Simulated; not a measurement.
A calculation on IrGe4 (P3₁21, No. 152, 15 atoms in the cell; start mp-489) returned lattice constant a 6.199 Å, lattice parameter c 7.793 Å, equilibrium volume per atom 17.29 Å³/atom, formation enthalpy -0.219 eV/atom.

Task: Which level of theory produced these numbers?
A. r²SCAN-D4
B. PBE
C. r²SCAN+rVV10
D. PBEsol

Result: D, PBEsol

The others give: r²SCAN-D4 6.209 Å, 7.783 Å, 17.33 Å³/atom, -0.134 eV/atom; PBE 6.285 Å, 7.894 Å, 18.01 Å³/atom, -0.167 eV/atom; r²SCAN+rVV10 6.211 Å, 7.784 Å, 17.33 Å³/atom, -0.137 eV/atom.

Unless a cell is named, each level is at its own relaxed cell (PBE 18.01, PBEsol 17.29, r²SCAN-D4 17.33, r²SCAN+rVV10 17.33 Å³/atom).

Caveats: the relaxation could not lower the start's symmetry, so the cell can be a saddle point above a distorted one (r²SCAN-D4, PBE, r²SCAN+rVV10, PBEsol). The program's density-functional and Hartree–Fock values are scalar-relativistic unless marked +SOC, with PAW data made under PBE.

A start named mp-… is a Materials Project structure, which need not be a measured phase.
